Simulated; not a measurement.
Ag, response to strain

Consider Ag in the fcc (Cu type) structure (space group Fm-3m, No. 225; a = 4.0009 Å; relaxed with 0.1 eV smearing). Axes: x, y, z lie along the cube axes.

Strains are applied to the cell and any free atomic positions relax; under biaxial strain the out-of-plane vector relaxes too.

All numbers come from an electronic-structure code, LDA, PAW, cutoff 420 eV, no spin-orbit coupling.

Candidates:
(a) biaxial strain +2.50 %, plane normal [001], relaxed out of plane
(b) biaxial strain −2.00 %, plane normal [001], relaxed out of plane
(c) biaxial strain +0.50 %, plane normal [001], relaxed out of plane
(d) biaxial strain −3.00 %, plane normal [001], relaxed out of plane

Notes on the quantities. in-plane stress: mean in-plane stress (compression positive).

**Question.** Order them by in-plane stress, highest first.

**Answer.** (d) biaxial strain −3.00 %, plane normal [001], relaxed out of plane (+4.4 GPa), (b) biaxial strain −2.00 %, plane normal [001], relaxed out of plane (+2.7 GPa), (c) biaxial strain +0.50 %, plane normal [001], relaxed out of plane (-0.5 GPa), (a) biaxial strain +2.50 %, plane normal [001], relaxed out of plane (-1.9 GPa)

Stability against distortions was not tested.
